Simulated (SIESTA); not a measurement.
# SIESTA run on SrMg (P3m1, 6 atoms in the cell): self-consistent single point

Method: SIESTA with GGA PBEsol, numerical atomic orbitals DZP, PseudoDojo PBEsol standard norm-conserving potentials (rewritten from UPF to PSML).

Input as run:

```
# files in the folder: Sr.psml Mg.psml (PseudoDojo PBEsol standard)
SystemName  SrMg
SystemLabel srmg

NumberOfAtoms                6
NumberOfSpecies              2
%block ChemicalSpeciesLabel
  1 38 Sr
  2 12 Mg
%endblock ChemicalSpeciesLabel
LatticeConstant              1.0 Bohr
%block LatticeVectors
     8.073871875    0.000000000    0.000000000
    -4.036936882    6.992177523    0.000000000
     0.000000000    0.000000000   30.975256799
%endblock LatticeVectors
AtomicCoordinatesFormat      Ang
%block AtomicCoordinatesAndAtomicSpecies
     0.000000000    0.000000000   16.106353554  1
     2.136256470    1.233365767    8.724158736  1
     0.000000000    0.000000000    5.200499478  1
     2.136256470    1.233365767   13.403411694  2
     0.000000000    0.000000000   11.462506020  2
     2.136256470    1.233365767    2.472970518  2
%endblock AtomicCoordinatesAndAtomicSpecies

XC.functional                GGA
XC.authors                   PBEsol
PAO.BasisSize                DZP
PAO.EnergyShift              0.01 Ry
MeshCutoff                   350 Ry
%block kgrid.MonkhorstPack
    6   0   0  0.0
    0   6   0  0.0
    0   0   2  0.0
%endblock kgrid.MonkhorstPack
OccupationFunction           FD
ElectronicTemperature        1160.45 K

MaxSCFIterations             150
SCF.Mixer.Method             Pulay
SCF.Mixer.Weight             0.25
SCF.Mixer.History            8
SCF.DM.Tolerance             1.0E-05
Diag.ParallelOverK           true
WriteForces                  true
```

The program printed (abridged):

```
reinit: Reading from file input.fdf

reinit: System Name: SrMg
reinit: System Label: srmg

coor:   Atomic-coordinates input format  =     Cartesian coordinates
coor:                                          (in Angstroms)

siesta: Atomic coordinates (Bohr) and species
siesta:      0.00000   0.00000  30.43660  1        1
siesta:      4.03694   2.33072  16.48627  1        2
siesta:      0.00000   0.00000   9.82752  1        3
siesta:      4.03694   2.33072  25.32878  2        4
siesta:      0.00000   0.00000  21.66100  2        5
siesta:      4.03694   2.33072   4.67324  2        6

siesta: System type = bulk

initatomlists: Number of atoms, orbitals, and projectors:      6    54    78

siesta: ******************** Simulation parameters ****************************
redata: Spin configuration                          = none
redata: Time-Reversal Symmetry                      = T
redata: Number of Atomic Species                    =        2
redata: Mesh Cutoff                                 =   350.0000 Ry
redata: Net charge of the system                    =     0.0000 |e|
redata: Min. number of SCF Iter                     =        0
redata: Max. number of SCF Iter                     =      150
redata: SCF convergence failure will abort job
redata: SCF mix quantity                            = Hamiltonian
redata: Mix DM or H after convergence               =   F
redata: Recompute H after scf cycle                 =   F
redata: Mix DM in first SCF step                    =   T
redata: No kicks to SCF
redata: DM Mixing Weight for Kicks                  =     0.5000
redata: Require Harris convergence for SCF          =   F
redata: Harris energy tolerance for SCF             =     0.000100 eV
redata: Require DM convergence for SCF              =   T
redata: DM tolerance for SCF                        =     0.000010
redata: Require EDM convergence for SCF             =   F
redata: EDM tolerance for SCF                       =     0.001000 eV
redata: Require H convergence for SCF               =   T
redata: Hamiltonian tolerance for SCF               =     0.001000 eV
redata: Require (free) Energy convergence for SCF   =   F
redata: (free) Energy tolerance for SCF             =     0.000100 eV
redata: Using DFT-D3 dispersion                     =   F
redata: Using Saved Data (generic)                  =   F
redata: Method of Calculation                       = Diagonalization
redata: Electronic Temperature                      =  1160.4500 K
redata: Number of TDED substeps                     =        3
redata: Dynamics option                             = Single-point calculation
redata: Save all siesta data in one NC              =   F
redata: ***********************************************************************

%block SCF.Mixers
  Pulay
%endblock SCF.Mixers

%block SCF.Mixer.Pulay
  # Mixing method
  method pulay
  variant stable

  # Mixing options
  weight 0.2500
  weight.linear 0.2500
  history 8
%endblock SCF.Mixer.Pulay

DM_history_depth set to one: no extrapolation allowed by default for geometry relaxation
Size of DM history Fstack: 1
Total number of electrons:    60.000000
Total ionic charge:    60.000000

* ProcessorY, Blocksize:    1  55

* Orbital distribution balance (max,min):    54    54

k-point displ. along   1 input, could be:     0.00    0.50
k-point displ. along   2 input, could be:     0.00    0.50
k-point displ. along   3 input, could be:     0.00    0.50
 Kpoints in:           48 . Kpoints trimmed:           46

siesta: k-grid: Number of k-points = 46
siesta: k-points from Monkhorst-Pack grid
siesta: k-cutoff (effective) =    12.818 Ang
siesta: k-point supercell and displacements
siesta: k-grid:     6     0     0      0.000
siesta: k-grid:     0     6     0      0.000
siesta: k-grid:     0     0     2      0.000

diag: Algorithm                                     = D&C
diag: Parallel over k                               =   F
diag: Use parallel 2D distribution                  =   F
diag: Parallel block-size                           = 55
diag: Parallel distribution                         =     1 x     1
diag: Used triangular part                          = Lower
diag: Absolute tolerance                            =  0.100E-15
diag: Orthogonalization factor                      =  0.100E-05
diag: Memory factor                                 =  1.0000

superc: Internal auxiliary supercell:     5 x     5 x     3  =      75
superc: Number of atoms, orbitals, and projectors:    450   4050   5850

                        Single-point calculation

superc: Internal auxiliary supercell:     5 x     5 x     3  =      75
superc: Number of atoms, orbitals, and projectors:    450   4050   5850

outcell: Unit cell vectors (Ang):
        4.272509    0.000000    0.000000
       -2.136255    3.700101    0.000000
        0.000000    0.000000   16.391400

outcell: Cell vector modules (Ang)   :    4.272509    4.272509   16.391400
outcell: Cell angles (23,13,12) (deg):     90.0000     90.0000    120.0000
outcell: Cell volume (Ang**3)        :    259.1270
new_DM -- step:     1
Initializing Density Matrix...

Attempting to read DM from file... Failed...
DM filled with atomic data:

InitMesh: MESH = 48 x 48 x 192 = 442368
InitMesh: Mesh cutoff (required, used) =   350.000   379.204 Ry

stepf: Fermi-Dirac step function

        iscf     Eharris(eV)        E_KS(eV)     FreeEng(eV)     dDmax    Ef(eV) dHmax(eV)
   scf:    1    -7617.331356    -7624.641001    -7624.769165  0.735687 -2.795375  3.690182
   scf:    2    -7621.853052    -7623.949292    -7624.097241  0.226679 -2.823303  6.237396
   scf:    3    -7624.746199    -7624.871537    -7625.005955  0.155697 -2.834517  2.773228
   scf:    4    -7624.351289    -7624.754315    -7624.889041  0.117842 -2.894833  2.406849
   scf:    5    -7624.849720    -7624.976328    -7625.111197  0.086592 -2.906535  0.790579
   scf:    6    -7624.992751    -7624.991823    -7625.127630  0.018705 -2.912158  0.071624
   [... 3 lines left out ...]
   scf:   10    -7624.992131    -7624.992114    -7625.127906  0.000197 -2.913302  0.000979
   scf:   11    -7624.992118    -7624.992116    -7625.127906  0.000025 -2.913327  0.000532
   scf:   12    -7624.992118    -7624.992117    -7625.127906  0.000032 -2.913365  0.000183
   scf:   13    -7624.992119    -7624.992118    -7625.127906  0.000017 -2.913386  0.000052
   scf:   14    -7624.992118    -7624.992118    -7625.127906  0.000003 -2.913391  0.000032

SCF Convergence by DM+H criterion
max |DM_out - DM_in|         :     0.0000030574
max |H_out - H_in|      (eV) :     0.0000316493
SCF cycle converged after 14 iterations

Using DM_out to compute the final energy and forces

siesta: E_KS(eV) =            -7624.9921

siesta: E_KS - E_eggbox =     -7624.9921

siesta: Atomic forces (eV/Ang):
     1    0.000004   -0.000002    0.073090
     2    0.000063   -0.000037    0.060188
     3    0.000002   -0.000001   -0.051984
     4   -0.000030    0.000017   -0.161671
     5    0.000012   -0.000007    0.091566
     6   -0.000003    0.000002   -0.032732
   Tot    0.000048   -0.000028   -0.021543
   Max    0.161671
   Res    0.051240    sqrt( Sum f_i^2 / 3N )
   Max    0.161671    constrained

Stress tensor Voigt[x,y,z,yz,xz,xy] (kbar):       -5.32       -5.22       -9.63       -0.00        0.00        0.09
(Free)E + p*V (eV/cell)    -7624.0405
Target enthalpy (eV/cell)    -7625.1279

siesta: Program's energy decomposition (eV):
siesta: Ebs     =     -2014.111423
siesta: Eions   =     10896.991885
siesta: Ena     =      2074.325749
siesta: Ekin    =      3486.889069
siesta: Enl     =     -1058.685652
siesta: Eso     =         0.000000
siesta: Edftu   =         0.000000
siesta: DEna    =        69.267306
siesta: DUscf   =         1.518877
siesta: DUext   =         0.000000
siesta: Ex      =     -1208.994958
siesta: Ec      =       -92.320624
siesta: Exc     =     -1301.315582
siesta: Eharris =     -7624.992118
siesta: Etot    =     -7624.992118
siesta: FreeEng =     -7625.127906

siesta: Atomic forces (eV/Ang):
siesta:      1    0.000004   -0.000002    0.073090
siesta:      2    0.000063   -0.000037    0.060188
siesta:      3    0.000002   -0.000001   -0.051984
siesta:      4   -0.000030    0.000017   -0.161671
siesta:      5    0.000012   -0.000007    0.091566
siesta:      6   -0.000003    0.000002   -0.032732
siesta: ----------------------------------------
siesta:    Tot    0.000048   -0.000028   -0.021543

siesta: Stress tensor (static) (eV/Ang**3):
siesta:    -0.003321    0.000054    0.000000
siesta:     0.000054   -0.003258   -0.000000
siesta:     0.000000   -0.000000   -0.006011

siesta: Cell volume =        259.126968 Ang**3

siesta: Pressure (static):
siesta:                Solid            Molecule  Units
siesta:           0.00004571          0.00003955  Ry/Bohr**3
siesta:           0.00419651          0.00363096  eV/Ang**3
siesta:           6.72354790          5.81743432  kBar
```

The run converged in 14 iterations.

The starting cell comes from a database of computed structures (which also holds hypothetical and non-ambient phases and stackings), without a prior relaxation at this level. Its lattice was rescaled by a random factor within 2.5 % of one. Values carry the incompleteness of an atom-centred basis.

Cost on one core of a shared machine: roughly 30 s.
